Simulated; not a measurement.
How the volume per atom of HgO (model structure, started from the cinnabar type, P3₂21, No. 154, 6 atoms in the cell) moves with the method

No measured value is used here.

### Question
Put these levels in order of the volume per atom that they give for HgO (model structure, started from the cinnabar type, P3₂21, No. 154, 6 atoms in the cell), smallest first: PBE, PBE-D3(BJ), PBEsol.

### Answer
PBEsol (16.49 Å³/atom), PBE-D3(BJ) (17.11 Å³/atom), PBE (18.86 Å³/atom)

Density-functional levels without +SOC have no spin–orbit coupling. The program's density-functional and Hartree–Fock values are scalar-relativistic unless marked +SOC, with PAW data made under PBE.

A model structure was made by putting elements into a prototype or built by hand; it is no filed structure, need not be a known phase, and can be a saddle point held by its symmetry.
